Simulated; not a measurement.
Consider a (111) superlattice of 4 double layers of AlSb and 5 of InAs (both in the zinc blende type), in-plane lattice that of InP; the cell holds Al4Sb4In5As5.

Method: PBE (plane waves to 420 eV, PAW). Spin–orbit coupling is left out; with elements this heavy it can move edges by tenths of an eV. Its k-point mesh 9×9×1, Fermi–Dirac width 0.01 eV.

### Question
Predict its period and gap.

### Answer
- period: 32.99 Å
- in-plane lattice vector: 4.214 Å
- strain of bulk AlSb held on this lattice, in plane and along the normal: -4.26 %, then +2.33 %
- strain of bulk InAs held on this lattice, in plane and along the normal: -3.66 %, then +2.19 %
- PBE gap of the superlattice over the mesh and listed points off it: under 0.05 eV, a closing that PBE's small gaps can cause
- slope of the mean potential energy in AlSb, along the normal in the sense from Al to Sb over the bond parallel to it: -0.6 MV/cm × e
- slope of the mean potential energy in InAs, in the same direction: +0.5 MV/cm × e
